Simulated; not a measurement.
A structure of (CaTiO3)4/(PbTiO3)4 cubic perovskite (001) superlattice on CaTiO3 (CaTiO3 and PbTiO3 held in this type, which need not be the stable form; untilted and non-polar, as the cell's symmetry holds it, where a distortion can lie lower) off equilibrium:

```yaml
crystal:
  lattice:
    - [3.88221, 0.00000, 0.00000]
    - [0.00000, 3.88221, 0.00000]
    - [0.00000, 0.00000, 31.60061]
  atoms:
    - { symbol: Ca, position: [0.00000, 0.00000, 0.00000] }
    - { symbol: O, position: [0.50000, 0.50000, 0.00000] }
    - { symbol: Ti, position: [0.50000, 0.50000, 0.06143] }
    - { symbol: O, position: [0.50000, 0.00000, 0.06143] }
    - { symbol: O, position: [0.00000, 0.50000, 0.06143] }
    - { symbol: Ca, position: [0.00000, 0.00000, 0.12285] }
    - { symbol: O, position: [0.50000, 0.50000, 0.12285] }
    - { symbol: Ti, position: [0.50000, 0.50000, 0.18428] }
    - { symbol: O, position: [0.50000, 0.00000, 0.18428] }
    - { symbol: O, position: [0.00000, 0.50000, 0.18428] }
    - { symbol: Ca, position: [0.00000, 0.00000, 0.24570] }
    - { symbol: O, position: [0.50000, 0.50000, 0.24570] }
    - { symbol: Ti, position: [0.50000, 0.50000, 0.30713] }
    - { symbol: O, position: [0.50000, 0.00000, 0.30713] }
    - { symbol: O, position: [0.00000, 0.50000, 0.30713] }
    - { symbol: Ca, position: [0.00000, 0.00000, 0.36856] }
    - { symbol: O, position: [0.50000, 0.50000, 0.36856] }
    - { symbol: Ti, position: [0.50000, 0.50000, 0.42998] }
    - { symbol: O, position: [0.50000, 0.00000, 0.42998] }
    - { symbol: O, position: [0.00000, 0.50000, 0.42998] }
    - { symbol: Pb, position: [0.00000, 0.00000, 0.49356] }
    - { symbol: O, position: [0.50000, 0.50000, 0.49356] }
    - { symbol: Ti, position: [0.50000, 0.50000, 0.55713] }
    - { symbol: O, position: [0.50000, 0.00000, 0.55713] }
    - { symbol: O, position: [0.00000, 0.50000, 0.55713] }
    - { symbol: Pb, position: [0.00000, 0.00000, 0.62070] }
    - { symbol: O, position: [0.50000, 0.50000, 0.62070] }
    - { symbol: Ti, position: [0.50000, 0.50000, 0.68428] }
    - { symbol: O, position: [0.50000, 0.00000, 0.68428] }
    - { symbol: O, position: [0.00000, 0.50000, 0.68428] }
    - { symbol: Pb, position: [0.00000, 0.00000, 0.74785] }
    - { symbol: O, position: [0.50000, 0.50000, 0.74785] }
    - { symbol: Ti, position: [0.50000, 0.50000, 0.81143] }
    - { symbol: O, position: [0.50000, 0.00000, 0.81143] }
    - { symbol: O, position: [0.00000, 0.50000, 0.81143] }
    - { symbol: Pb, position: [0.00000, 0.00000, 0.87500] }
    - { symbol: O, position: [0.50000, 0.50000, 0.87500] }
    - { symbol: Ti, position: [0.50000, 0.50000, 0.93857] }
    - { symbol: O, position: [0.50000, 0.00000, 0.93857] }
    - { symbol: O, position: [0.00000, 0.50000, 0.93857] }
```

All values below come from PBE (plane waves to 420 eV, PAW). Scalar-relativistic, without spin–orbit coupling; the runs are not spin-polarised. Its k-point mesh 6×6×1, Fermi–Dirac width 0.01 eV.

**Question.** What forces act on the atoms (eV/Å, in the order given), and what is the pressure?

**Answer.** 
| atom | Fx | Fy | Fz |
|---|---|---|---|
| Ca1 | 0.000 | 0.000 | -0.063 |
| O2 | 0.000 | 0.000 | -0.106 |
| Ti3 | 0.000 | 0.000 | 0.009 |
| O4 | 0.000 | 0.000 | 0.004 |
| O5 | 0.000 | 0.000 | 0.004 |
| Ca6 | 0.000 | 0.000 | -0.003 |
| O7 | 0.000 | 0.000 | -0.006 |
| Ti8 | 0.000 | 0.000 | 0.000 |
| O9 | 0.000 | 0.000 | 0.000 |
| O10 | 0.000 | 0.000 | 0.000 |
| Ca11 | 0.000 | 0.000 | 0.003 |
| O12 | 0.000 | 0.000 | 0.006 |
| Ti13 | 0.000 | 0.000 | -0.009 |
| O14 | 0.000 | 0.000 | -0.004 |
| O15 | 0.000 | 0.000 | -0.004 |
| Ca16 | 0.000 | 0.000 | 0.063 |
| O17 | 0.000 | 0.000 | 0.106 |
| Ti18 | 0.000 | 0.000 | 0.355 |
| O19 | 0.000 | 0.000 | -0.419 |
| O20 | 0.000 | 0.000 | -0.419 |
| Pb21 | 0.000 | 0.000 | 0.073 |
| O22 | 0.000 | 0.000 | 0.108 |
| Ti23 | 0.000 | 0.000 | -0.020 |
| O24 | 0.000 | 0.000 | -0.004 |
| O25 | 0.000 | 0.000 | -0.004 |
| Pb26 | 0.000 | 0.000 | 0.003 |
| O27 | 0.000 | 0.000 | 0.007 |
| Ti28 | 0.000 | 0.000 | 0.000 |
| O29 | 0.000 | 0.000 | 0.000 |
| O30 | 0.000 | 0.000 | 0.000 |
| Pb31 | 0.000 | 0.000 | -0.003 |
| O32 | 0.000 | 0.000 | -0.007 |
| Ti33 | 0.000 | 0.000 | 0.020 |
| O34 | 0.000 | 0.000 | 0.004 |
| O35 | 0.000 | 0.000 | 0.004 |
| Pb36 | 0.000 | 0.000 | -0.073 |
| O37 | 0.000 | 0.000 | -0.108 |
| Ti38 | 0.000 | 0.000 | -0.355 |
| O39 | 0.000 | 0.000 | 0.419 |
| O40 | 0.000 | 0.000 | 0.419 |

Pressure: 2.99 GPa.
